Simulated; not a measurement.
Base system: Cs2NaBiF6 (space group Fm-3m, No. 225; a = 9.352 Å).

(Cell as relaxed with PBE.)

Levels (PAW, earlier PAW set): PBE (420 eV, no SOC); PBEsol (420 eV, spin-orbit coupling left out).

Each level relaxes its own structure.

```json
[
 {"quantity": "volume per atom", "PBE": "20.45 Å³", "PBEsol": "___"},
 {"quantity": "lattice parameter a", "PBE": "9.352 Å", "PBEsol": "___"},
 {"quantity": "band gap", "PBE": "5.04 eV", "PBEsol": "___"},
 {"quantity": "gap character", "PBE": "indirect, W → Γ–L (50 % along)", "PBEsol": "___"}
]
```

**Question.** Given the PBE results, estimate those of PBEsol.

**Answer.** 
- volume per atom, PBEsol: 19.16 Å³
- lattice parameter a, PBEsol: 9.152 Å
- band gap, PBEsol: 4.97 eV
- gap character, PBEsol: indirect, W → Γ–X (20 % along)

PBE's volume per atom lies 1.29 Å³ above PBEsol's (6.7 %); PBE's lattice parameter a lies 0.200 Å above PBEsol's (2.2 %); PBE's band gap lies 0.077 eV above PBEsol's; they disagree on the gap character. Neither level is exact; PBEsol is the comparison here, not a measurement.

Spin-orbit coupling, missing from the scalar runs, can matter with Bi. Stability against distortions was not tested.
